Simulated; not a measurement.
# RhSi (space group Pnma, No. 62; a cell from a computed database, its experimental status unchecked)

RhSi is taken in the orthorhombic space group Pnma (No. 62), Pearson symbol oP8. Conventional cell: a = 5.583 Å, b = 3.106 Å, c = 6.420 Å, α = β = γ = 90.00°. Si on 4c is surrounded by 6 Rh at 2.428–2.518 Å. Rh on 4c sees 6 Si at 2.428–2.518 Å and 2 Rh at 2.857 Å and 2 Rh at 3.029 Å. (Neighbours: up to the widest gap in distance over summed covalent radii, below 1.35, at either atom; cation-cation and far metal-metal contacts left out.)

Level of theory: plane-wave PAW DFT at the PBE level (unnamed code 420 eV), no spin-orbit coupling. Settings: 9×15×7 k-points, 0.05 eV Fermi–Dirac smearing.

```yaml
volume_per_atom: 13.92 Å³
density: 7.82 g/cm³
band_gap: zero
total_energy: -3520.166 eV/atom (σ→0; compares only within this code and set-up)
```

No phonon test of stability was made. All final runs are without spin polarisation. The zero or small gap of RhSi can change with the level of theory.
